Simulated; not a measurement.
Step 1 of the relaxation of Al on the Zr site + 1 H in tetragonal ZrO2, charge 0: positions (Å) and forces (eV/Å). All values below come from PBE, PAW (plane waves to 420 eV). 2×2×2 shifted k-points, no spin polarisation. The relaxation began from host sites, with small random moves. Other starts of this defect can end lower.

```
97
Lattice="7.2421 7.2421 0.0000 -7.2421 7.2421 0.0000 0.0000 0.0000 10.5658" Properties=species:S:1:pos:R:3:forces:R:3 pbc="T T T"
Al    -0.0197    -0.0540    -0.0174    0.1086   -1.5618   -1.1853
Zr    -1.8110     1.8025     2.5820   -2.0788   -0.5050    2.5155
Zr     1.8106     1.8389     2.5886    2.0747   -1.6504    2.5464
Zr     0.0289     3.6704    -0.0183   -0.5388    2.7063   -4.4363
O      0.0506     1.8398     1.0320    0.2035   -4.6892   -2.9043
O      0.0000     1.8130     3.6685   -0.0695    0.2879   -1.0905
O     -1.8049     3.6142     1.6215    0.7504   -0.2913   -0.3231
O     -1.8194     3.6211     4.2630    0.2971    0.0581   -0.1962
O      1.8157     3.6283     1.6243   -0.6673   -0.0916   -0.5605
O      1.8109     3.6137     4.2697   -0.0845    0.0956   -0.3104
O      0.0090     5.4321     1.0182   -0.0162   -0.3328    0.1737
O     -0.0036     5.4246     3.6642    0.0841   -0.0951   -0.1676
Zr    -0.0001    -0.0062     5.2763    0.2299   -0.3356    0.1161
Zr    -1.7960     1.7523     7.9262    0.0932    0.6645    0.0592
Zr     1.7766     1.8012     7.8757    0.4987   -0.2688    0.5006
Zr     0.0040     3.6233     5.2751   -0.3843   -0.0591    0.3315
O     -0.0085     1.8104     6.3041    0.1118   -0.0160   -0.2004
O      0.0425     1.8376     8.9101   -0.7881    0.2992    0.6095
O     -1.8162     3.6280     6.9057    0.0573   -0.1776    0.1607
O     -1.8135     3.6223     9.5558    0.3908    0.0316    0.5070
O      1.8115     3.6166     6.8982   -0.0543    0.3325   -0.0226
O      1.8032     3.6254     9.5502    0.1275    0.2080    0.2145
O     -0.0073     5.4308     6.3064    0.1647   -0.0282   -0.0120
O      0.0081     5.4331     8.9464   -0.0037   -0.2788    0.3324
Zr    -3.6259     3.6136     0.0013    0.2018    0.2443   -0.4463
Zr    -5.4365     5.4087     2.5862    0.1730    0.7281    1.0822
Zr    -1.8018     5.4335     2.6402   -0.6684    0.5948    0.5524
Zr    -3.6626     7.2823     0.0161    0.0774   -0.5401   -0.6837
O     -3.6213     5.4392     1.0232   -0.0298   -0.2518   -0.0929
O     -3.6194     5.4404     3.6595    0.0972   -0.1162   -0.3050
O     -5.4438     7.2438     1.6818    0.0827    0.5536   -0.6539
O     -5.4261     7.2408     4.2716   -0.2326    0.0783    0.1631
O     -1.8147     7.2501     1.6231    0.1042   -0.2065    0.0466
O     -1.8067     7.2466     4.2577    0.0837   -0.0719   -0.0524
O     -3.6172     9.0607     1.0180   -0.3050    0.3015    0.1710
O     -3.6284     9.0522     3.6546   -0.1146    0.0848   -0.3262
Zr    -3.6133     3.6252     5.2847   -0.1095    0.1735    0.3377
Zr    -5.4607     5.4615     7.9674    0.3594   -0.1117   -0.7859
Zr    -1.8114     5.4378     7.9307   -0.3952   -0.1975   -0.3645
Zr    -3.6217     7.2412     5.2740   -0.1748   -0.1309    0.0984
O     -3.6182     5.4376     6.3073    0.0155   -0.0169   -0.1556
O     -3.6143     5.4369     8.9400   -0.3461   -0.0270    0.2363
O     -5.4247     7.2477     6.9044   -0.0791   -0.2114   -0.0288
O     -5.4800     7.2727     9.5653   -1.1902   -0.2437    1.0101
O     -1.8159     7.2358     6.9094    0.1430    0.1725   -0.0164
O     -1.8128     7.2409     9.5560   -0.0247   -0.0223    0.1922
O     -3.6284     9.0516     6.3063    0.0923    0.0398   -0.1672
O     -3.6134     9.0499     8.9466   -0.3482    0.0798    0.1053
Zr     3.6160     3.6217    -0.0074    0.7984   -0.0217   -0.3628
Zr     1.8078     5.4281     2.6492    0.5765    0.9253    0.7354
Zr     5.4802     5.4533     2.6138   -0.3113   -0.3797    0.5364
Zr     3.6643     7.2200     0.0352   -0.3768    0.4012   -1.0222
O      3.6223     5.4381     1.0244    0.0233   -0.2254    0.0703
O      3.6266     5.4340     3.6665   -0.0418   -0.0207   -0.4768
O      1.8170     7.2442     1.6290   -0.0301   -0.2231    0.0190
O      1.8078     7.2361     4.2584   -0.0562   -0.0453    0.0154
O      5.4647     7.2890     1.6056    0.1133   -0.2854   -0.4874
O      5.4304     7.2333     4.2659    0.1312    0.0753   -0.2569
O      3.6217     9.0445     1.0221    0.1198    0.2334    0.0388
O      3.6173     9.0503     3.6520    0.4269   -0.0294   -0.3126
Zr     3.6239     3.6227     5.2912    0.2971   -0.0305   -0.0478
Zr     1.8060     5.4246     7.9209    0.1530    0.4115   -0.2739
Zr     5.4191     5.4225     7.9823    0.2602    0.1147   -0.9697
Zr     3.6271     7.2439     5.2893   -0.1022   -0.1015   -0.1268
O      3.6248     5.4339     6.2934   -0.1284    0.0008    0.2358
O      3.6244     5.4278     8.9501   -0.3681   -0.0491    0.3190
O      1.8108     7.2447     6.8973   -0.0329   -0.2138    0.1212
O      1.8115     7.2356     9.5413    0.1847   -0.0686    0.3445
O      5.4341     7.2484     6.9119   -0.0884   -0.4778   -0.2800
O      5.4593     7.2570     9.4963    1.2024    0.0482    1.5470
O      3.6241     9.0442     6.3003   -0.0323    0.0858   -0.0026
O      3.6212     9.0441     8.9455    0.0062    0.1305    0.1142
Zr    -0.0019     7.2400     0.0085    0.0398    0.5608   -0.5010
Zr    -1.8029     9.0573     2.6404   -0.0543    0.0923    0.2854
Zr     1.8034     9.0573     2.6445   -0.0250   -0.3203    0.3762
Zr     0.0530    10.8766    -0.0248   -1.0420   -0.0520    0.2972
O      0.0073     9.0477     1.0165    0.0760    0.3016   -0.0532
O      0.0015     9.0442     3.6570   -0.0179    0.0442   -0.0695
O     -1.8191    10.8643     1.6256    0.0640    0.1843   -0.0079
O     -1.8110    10.8697     4.2706    0.0645   -0.0891   -0.0835
O      1.8100    10.8697     1.6292   -0.0949   -0.3381   -0.6139
O      1.8117    10.8549     4.2679    0.0131   -0.0284   -0.2303
O     -0.0113    12.7199     0.9818    0.0354    0.9971   -0.5969
O      0.0053    12.6737     3.6671    0.0316   -0.0461   -0.3647
Zr    -0.0041     7.2355     5.2874    0.0634    0.2891    0.0955
Zr    -1.8102     9.0556     7.9328   -0.1334   -0.0408   -0.2061
Zr     1.8194     9.0522     7.9226   -0.0172   -0.0111   -0.2601
Zr     0.0058    10.8638     5.2897    0.0052    0.1416    0.1796
O      0.0058     9.0561     6.2953   -0.0749   -0.2377    0.0005
O     -0.0057     9.0582     8.9385    0.2390    0.0280    0.1348
O     -1.8124    10.8667     6.9140   -0.0712   -0.1038    0.0679
O     -1.8018    10.8637     9.5453   -0.0607    0.1259    0.2468
O      1.8048    10.8623     6.8990    0.0393    0.1048    0.3523
O      1.8043    10.8598     9.5418    0.4003    0.1229   -0.0152
O      0.0005    12.6670     6.3072    0.0478    0.2602   -0.2210
O     -0.0194    12.7037     8.8945    0.3095   -0.4578    0.7639
H      0.0023     2.6048     1.4968   -0.4806    3.0123    4.3708
```

The cell's energy here lies 4.18 eV above the relaxed end, reached after 30 steps.
